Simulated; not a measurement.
The reference is Cu in the fcc (Cu type) structure (space group Fm-3m, No. 225; a = 3.629 Å; relaxed with 0.1 eV smearing). Axes: x, y, z lie along the cube axes.

Calculations: PBE, PAW, 420 eV (no spin-orbit coupling), earlier PAW set.

One thing is altered: compressive biaxial strain of 1.09 % in the plane normal to [110], as in epitaxy on a mismatched substrate; the out-of-plane cell vector and the atoms relax.

Question: Estimate the effect on the ratio −ε⊥/ε∥.

Answer: The ratio −ε⊥/ε∥ amounts to 0.92.

Whether these cells are dynamically stable was not tested. All final runs are without spin polarisation.
